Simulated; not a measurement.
Trends in LiF wires along [100]

Levels: PBE (plane waves to 420 eV, PAW); HSE06 (plane waves to 420 eV, PAW). Each body is periodic along its axis alone, with about 11 Å of vacuum beside it. Idealised models, cut from the bulk lattice. Each was relaxed, its length along the axis included, within the symmetry and repeat unit of its start, and lower forms weren't sought.

| atoms a period | width across the section's diagonal (Å) | PBE gap (eV) | HSE06 gap (eV) |
|---|---|---|---|
| 8 | 2.9 | 6.81 | 8.60 |
| 18 | 5.7 | 6.78 | 8.57 |
| 32 | 8.6 | 6.82 | 8.60 |
| 50 | 11.4 | 6.77 | 8.55 |

From 2.9 to 11.4 Å the gap goes from 6.81 to 6.77 eV, and not steadily, though every section is square. The relaxed period along the axis changes too, from 3.68 to 3.89 Å. The change between the end members is no larger than the ups and downs between neighbours, so the series gives no limit for infinite width, and none of these gaps stands for bulk LiF, whose PBE gap is much wider.

HSE06, on coarser meshes at PBE's geometry and edge points, widens the gap by 1.78 to 1.79 eV in the 4 members where it ran.
